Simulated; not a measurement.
What biaxial strain +2.70 %, plane normal [001], relaxed out of plane does to KNbO3

The reference is KNbO3 in the cubic perovskite structure (space group Pm-3m, No. 221; a = 3.986 Å). Axes: x, y, z lie along the cube axes.

Modification: tensile biaxial strain of 2.70 % in the plane normal to [001], as in epitaxy on a mismatched substrate; the out-of-plane cell vector and the atoms relax.

Calculations: PBEsol, no spin-orbit coupling. Settings: 8×8×8 k-points, 0.05 eV Fermi–Dirac smearing.

The volume per atom goes up by 0.57 Å³, from 12.67 Å³ to 13.24 Å³ and the space group changes from Pm-3m (No. 221) to P4/mmm (No. 123). The shortest interatomic distance falls by 0.035 bohr, from 3.767 bohr to 3.732 bohr and the energy increases by 25 meV/atom. The pressure (mean of the normal stresses, compression positive) goes from zero to -7.19 GPa and the band gap shrinks by 0.135 eV to 1.39 eV. The gap character comes out as indirect, A → Γ and the smallest direct gap shrinks by 0.11 eV (2.18 eV → 2.07 eV). The out-of-plane strain is -0.92 % and the ratio −ε⊥/ε∥ is 0.34. The mean in-plane stress (compression positive) is -10.8 GPa.

Stability against distortions was not tested. Many cubic perovskites are stable only at high temperature; tilts and polar distortions were not tested. This is not the structure that KNbO3 has at room temperature and ambient pressure. k-point labels follow each cell's own Brillouin zone.
